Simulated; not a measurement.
Consider the following.

```
Mg2Ge
1.0
    0.00000     3.21062     3.19457
    3.21062     0.00000     3.19457
    3.21062     3.21062     0.00000
Mg Ge
2 1
Direct
  0.25000   0.25000   0.25000
  0.75000   0.75000   0.75000
  0.00000   0.00000   0.00000
```

No spin polarisation.

Level of theory: Kohn–Sham DFT with the PBE functional, run with PAW and 420 eV plane waves, no spin-orbit coupling. Settings: 9×9×9 k-points, 0.05 eV Fermi–Dirac smearing.

Task: What is the computed stress (xx, yy, zz, yz, xz, xy; compression positive)?

Result: (0.11, 0.11, 0.54, 0.00, 0.00, 0.00) GPa.

Task: What band gap does the calculation give?

Result: 0.13 eV.

The cells carry an imposed strain or load. Stability against distortions was not tested. The cell was made from Mg2Ge in the anti-fluorite structure (space group Fm-3m, No. 225) by this change: uniaxial strain ε_zz = −0.50 %. A zero or small gap of Mg2Ge can be the functional's error rather than a property of the material.
